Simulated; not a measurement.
The structure below was relaxed with Kohn–Sham DFT with the PBE functional, run with PAW and 420 eV plane waves, no SOC, earlier PAW set.

```yaml
crystal:
  lattice:
    - [0.00000, 2.56165, 2.56165]
    - [2.56165, 0.00000, 2.56165]
    - [2.56165, 2.56165, 0.00000]
  atoms:
    - { symbol: Os, position: [0.00000, 0.00000, 0.00000] }
    - { symbol: Ti, position: [0.50000, 0.50000, 0.50000] }
```

Problem. Find the space group and the Wyckoff positions.

Solution. Space group Fm-3m (No. 225); a = 5.123 Å, b = 5.123 Å, c = 5.123 Å, α = 90.00°, β = 90.00°, γ = 90.00°

```csv
atom,site,symmetry,x,y,z
Os,4a,m-3m,0.0000,0.0000,0.0000
Ti,4b,m-3m,0.5000,0.5000,0.5000
```

Problem. Describe the coordination.

Solution. The crystal has 8 atoms in its conventional cell. Lattice parameters: a = 5.123 Å, b = 5.123 Å, c = 5.123 Å, α = 90.00°, β = 90.00°, γ = 90.00°. Os has 6 Ti at 2.562 Å (octahedral). Ti sees 6 Os at 2.562 Å (octahedral). (Neighbours: up to the widest gap in distance over summed covalent radii, below 1.35, at either atom.)

Spin-orbit coupling, missing from the scalar runs, can matter with Os. No phonon test of stability was made. All final runs are without spin polarisation. The cell was made from TiC by this change: C → Os; the result is a hypothetical phase, not in the database extracts checked.
